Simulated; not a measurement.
**Rb, response to strain**

The parent structure is Rb in the bcc (W type) structure (space group Im-3m, No. 229; a = 5.675 Å; relaxed with 0.1 eV smearing).

Strains are applied to the cell and any free atomic positions relax.

Computed with PBE/PAW, without spin-orbit coupling.

Notes on the quantities. energy relative to the base: free energy F.

```csv
case,pressure,volume per atom,energy relative to the base
base,0.0 GPa,91.39 Å³,0 meV/atom
isotropic strain −2.50 %,0.2 GPa,84.71 Å³,…
isotropic strain −1.50 %,0.1 GPa,87.34 Å³,+1.6 meV/atom
isotropic strain −1.00 %,0.1 GPa,88.68 Å³,+0.7 meV/atom
isotropic strain +0.50 %,0.0 GPa,92.77 Å³,+0.2 meV/atom
isotropic strain +1.00 %,-0.1 GPa,94.16 Å³,+0.7 meV/atom
isotropic strain +1.50 %,-0.1 GPa,95.57 Å³,+1.6 meV/atom
isotropic strain +2.00 %,-0.1 GPa,96.99 Å³,+2.8 meV/atom
isotropic strain +2.50 %,-0.2 GPa,98.42 Å³,…
isotropic strain +3.00 %,-0.2 GPa,99.87 Å³,+6.0 meV/atom
```

Q: Complete the table.

A: 
- isotropic strain −2.50 %, energy relative to the base: +4.6 meV/atom
- isotropic strain +2.50 %, energy relative to the base: +4.2 meV/atom

Stability against distortions was not tested. The final runs are not spin-polarised.
